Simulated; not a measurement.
**BN, response to strain**

The reference is BN in the h-BN type structure (space group P6_3/mmc, No. 194; a = 2.500 Å, c = 6.525 Å; layered, stacked along the Cartesian z axis). Axes: x lies along a and z along c of the hexagonal cell.

Strains are applied to the cell and any free atomic positions relax.

Method: r2SCAN+rVV10 (plane waves to 500 eV, PAW, no spin-orbit coupling), earlier PAW set.

Candidates:
(a) strain tensor (xx, yy, zz, yz, xz, xy) = (+1.20, +0.21, −1.58, −0.01, +1.04, −0.01) %
(b) uniaxial strain ε_xx = +2.85 %
(c) uniaxial strain ε_zz = −2.46 %

Base values:

The band gap is 4.74 eV.

Q: Order them by band gap, highest first.

A: (c) uniaxial strain ε_zz = −2.46 % (4.70 eV), (a) strain tensor (xx, yy, zz, yz, xz, xy) = (+1.20, +0.21, −1.58, −0.01, +1.04, −0.01) % (4.64 eV), (b) uniaxial strain ε_xx = +2.85 % (4.59 eV)

Stability against distortions was not tested.

The program is an electronic-structure code.
